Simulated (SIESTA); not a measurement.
# SIESTA run on KF (Fm-3m, 2 atoms in the cell): self-consistent single point

Level of theory: SIESTA with GGA PBE, numerical atomic orbitals DZP, PseudoDojo PBE standard norm-conserving potentials (rewritten from UPF to PSML).

The input file:

```
# files in the folder: K.psml F.psml (PseudoDojo PBE standard)
SystemName  KF
SystemLabel kf

NumberOfAtoms                2
NumberOfSpecies              2
%block ChemicalSpeciesLabel
  1 19 K
  2 9 F
%endblock ChemicalSpeciesLabel
LatticeConstant              1.0 Bohr
%block LatticeVectors
     0.000000000    4.959435036    4.959435036
     4.959435036    0.000000000    4.959435036
     4.959435036    4.959435036    0.000000000
%endblock LatticeVectors
AtomicCoordinatesFormat      Ang
%block AtomicCoordinatesAndAtomicSpecies
     0.000000000    0.000000000    0.000000000  1
     2.624420000    2.624420000    2.624420000  2
%endblock AtomicCoordinatesAndAtomicSpecies

XC.functional                GGA
XC.authors                   PBE
PAO.BasisSize                DZP
PAO.EnergyShift              0.005 Ry
MeshCutoff                   300 Ry
%block kgrid.MonkhorstPack
    6   0   0  0.0
    0   6   0  0.0
    0   0   6  0.0
%endblock kgrid.MonkhorstPack
OccupationFunction           FD
ElectronicTemperature        10 K

MaxSCFIterations             150
SCF.Mixer.Method             Broyden
SCF.Mixer.Weight             0.25
SCF.Mixer.History            8
SCF.DM.Tolerance             1.0E-05
Diag.ParallelOverK           true
WriteForces                  true
Charge.Mulliken              end
```

Output, abridged:

```
reinit: Reading from file input.fdf

reinit: System Name: KF
reinit: System Label: kf

coor:   Atomic-coordinates input format  =     Cartesian coordinates
coor:                                          (in Angstroms)

siesta: Atomic coordinates (Bohr) and species
siesta:      0.00000   0.00000   0.00000  1        1
siesta:      4.95944   4.95944   4.95944  2        2

siesta: System type = bulk

initatomlists: Number of atoms, orbitals, and projectors:      2    22    31

siesta: ******************** Simulation parameters ****************************
redata: Spin configuration                          = none
redata: Time-Reversal Symmetry                      = T
redata: Number of Atomic Species                    =        2
redata: Mesh Cutoff                                 =   300.0000 Ry
redata: Net charge of the system                    =     0.0000 |e|
redata: Min. number of SCF Iter                     =        0
redata: Max. number of SCF Iter                     =      150
redata: SCF convergence failure will abort job
redata: SCF mix quantity                            = Hamiltonian
redata: Mix DM or H after convergence               =   F
redata: Recompute H after scf cycle                 =   F
redata: Mix DM in first SCF step                    =   T
redata: No kicks to SCF
redata: DM Mixing Weight for Kicks                  =     0.5000
redata: Require Harris convergence for SCF          =   F
redata: Harris energy tolerance for SCF             =     0.000100 eV
redata: Require DM convergence for SCF              =   T
redata: DM tolerance for SCF                        =     0.000010
redata: Require EDM convergence for SCF             =   F
redata: EDM tolerance for SCF                       =     0.001000 eV
redata: Require H convergence for SCF               =   T
redata: Hamiltonian tolerance for SCF               =     0.001000 eV
redata: Require (free) Energy convergence for SCF   =   F
redata: (free) Energy tolerance for SCF             =     0.000100 eV
redata: Using DFT-D3 dispersion                     =   F
redata: Using Saved Data (generic)                  =   F
redata: Method of Calculation                       = Diagonalization
redata: Electronic Temperature                      =    10.0000 K
redata: Number of TDED substeps                     =        3
redata: Dynamics option                             = Single-point calculation
redata: Save all siesta data in one NC              =   F
redata: ***********************************************************************

%block SCF.Mixers
  Broyden
%endblock SCF.Mixers

%block SCF.Mixer.Broyden
  # Mixing method
  method broyden

  # Mixing options
  weight 0.2500
  weight.linear 0.2500
  weight.prime 0.2500
  history 8
%endblock SCF.Mixer.Broyden

DM_history_depth set to one: no extrapolation allowed by default for geometry relaxation
Size of DM history Fstack: 1
Total number of electrons:    16.000000
Total ionic charge:    16.000000

* ProcessorY, Blocksize:    1  23

* Orbital distribution balance (max,min):    22    22

k-point displ. along   1 input, could be:     0.00    0.50
k-point displ. along   2 input, could be:     0.00    0.50
k-point displ. along   3 input, could be:     0.00    0.50
 Kpoints in:          144 . Kpoints trimmed:          132

siesta: k-grid: Number of k-points = 132
siesta: k-points from Monkhorst-Pack grid
siesta: k-cutoff (effective) =    11.134 Ang
siesta: k-point supercell and displacements
siesta: k-grid:     6     0     0      0.000
siesta: k-grid:     0     6     0      0.000
siesta: k-grid:     0     0     6      0.000

diag: Algorithm                                     = D&C
diag: Parallel over k                               =   F
diag: Use parallel 2D distribution                  =   F
diag: Parallel block-size                           = 23
diag: Parallel distribution                         =     1 x     1
diag: Used triangular part                          = Lower
diag: Absolute tolerance                            =  0.100E-15
diag: Orthogonalization factor                      =  0.100E-05
diag: Memory factor                                 =  1.0000

superc: Internal auxiliary supercell:     9 x     9 x     9  =     729
superc: Number of atoms, orbitals, and projectors:   1458  16038  22599

                        Single-point calculation

superc: Internal auxiliary supercell:     9 x     9 x     9  =     729
superc: Number of atoms, orbitals, and projectors:   1458  16038  22599

outcell: Unit cell vectors (Ang):
        0.000000    2.624420    2.624420
        2.624420    0.000000    2.624420
        2.624420    2.624420    0.000000

outcell: Cell vector modules (Ang)   :    3.711490    3.711490    3.711490
outcell: Cell angles (23,13,12) (deg):     60.0000     60.0000     60.0000
outcell: Cell volume (Ang**3)        :     36.1518
new_DM -- step:     1
Initializing Density Matrix...

Attempting to read DM from file... Failed...
DM filled with atomic data:

InitMesh: MESH = 32 x 32 x 32 = 32768
InitMesh: Mesh cutoff (required, used) =   300.000   308.174 Ry

stepf: Fermi-Dirac step function

        iscf     Eharris(eV)        E_KS(eV)     FreeEng(eV)     dDmax    Ef(eV) dHmax(eV)
   scf:    1    -1485.605969    -1489.567441    -1489.567441  0.635529 -9.280442  9.004632
   scf:    2    -1491.494311    -1490.678026    -1490.678026  0.409635 -9.907515  3.488229
   scf:    3    -1490.936703    -1490.882569    -1490.882569  0.396175 -6.227225  0.378637
   scf:    4    -1490.876856    -1490.885160    -1490.885160  0.118899 -6.487359  0.576944
   scf:    5    -1490.877250    -1490.881380    -1490.881380  0.020400 -6.519321  0.744236
   scf:    6    -1490.885650    -1490.883564    -1490.883564  0.011057 -6.524697  0.648028
   [... 5 lines left out ...]
   scf:   12    -1490.890228    -1490.890228    -1490.890228  0.000090 -6.506191  0.000525
   scf:   13    -1490.890228    -1490.890228    -1490.890228  0.000044 -6.505958  0.000240
   scf:   14    -1490.890228    -1490.890228    -1490.890228  0.000021 -6.505877  0.000135
   scf:   15    -1490.890228    -1490.890228    -1490.890228  0.000013 -6.505839  0.000083
   scf:   16    -1490.890228    -1490.890228    -1490.890228  0.000009 -6.505821  0.000057

SCF Convergence by DM+H criterion
max |DM_out - DM_in|         :     0.0000086336
max |H_out - H_in|      (eV) :     0.0000570958
SCF cycle converged after 16 iterations

Using DM_out to compute the final energy and forces

siesta: E_KS(eV) =            -1490.8902

siesta: E_KS - E_eggbox =     -1490.8902

siesta: Atomic forces (eV/Ang):
     1   -0.000000   -0.000000   -0.000000
     2    0.000000    0.000000    0.000000
   Tot    0.000000    0.000000    0.000000
   Max    0.000000
   Res    0.000000    sqrt( Sum f_i^2 / 3N )
   Max    0.000000    constrained

Stress tensor Voigt[x,y,z,yz,xz,xy] (kbar):      -38.18      -38.18      -38.18       -0.07       -0.07       -0.07
(Free)E + p*V (eV/cell)    -1490.0286
Target enthalpy (eV/cell)    -1490.8902

siesta: Program's energy decomposition (eV):
siesta: Ebs     =      -308.060492
siesta: Eions   =      2638.946734
siesta: Ena     =       701.477136
siesta: Ekin    =       725.883956
siesta: Enl     =        43.305322
siesta: Eso     =         0.000000
siesta: Edftu   =         0.000000
siesta: DEna    =         4.048840
siesta: DUscf   =         0.771942
siesta: DUext   =         0.000000
siesta: Ex      =      -306.928942
siesta: Ec      =       -20.501748
siesta: Exc     =      -327.430690
siesta: Eharris =     -1490.890228
siesta: Etot    =     -1490.890228
siesta: FreeEng =     -1490.890228

siesta: Stress tensor (static) (eV/Ang**3):
siesta:    -0.023833   -0.000042   -0.000042
siesta:    -0.000042   -0.023833   -0.000042
siesta:    -0.000042   -0.000042   -0.023833

siesta: Cell volume =         36.151807 Ang**3

siesta: Pressure (static):
siesta:                Solid            Molecule  Units
siesta:           0.00025957          0.00025957  Ry/Bohr**3
siesta:           0.02383289          0.02383289  eV/Ang**3
siesta:          38.18449501         38.18449489  kBar

mulliken: Atomic and Orbital Populations:

Species: K
Atom  Qatom  Qorb
               3s      4s      4s      3py     3pz     3px     4py     4pz
               4px
   1  8.367   1.916   0.023   0.199   1.967   1.967   1.967   0.109   0.109
              0.109

Species: F
Atom  Qatom  Qorb
               2s      2s      2py     2pz     2px     2py     2pz     2px
               3Pdxy   3Pdyz   3Pdz2   3Pdxz   3Pdx2-y2
   2  7.633   1.982  -0.060   2.205   2.205   2.205  -0.303  -0.303  -0.303
              0.000   0.000   0.002   0.000   0.002

mulliken: Qtot =       16.000

Mulliken Atomic Populations:
Atom #   charge [q] valence [e]  Species
     1     0.633471    8.366529  K
     2    -0.633471    7.633471  F
 Total     0.000000
```

The run converged in 16 iterations.

The starting cell comes from a database of computed structures (which also holds hypothetical and non-ambient phases and stackings), without a prior relaxation at this level. Its lattice was rescaled by a random factor within 2.5 % of one. Values carry the incompleteness of an atom-centred basis. With a pressure of about 4 GPa the cell is away from its equilibrium volume at this level.
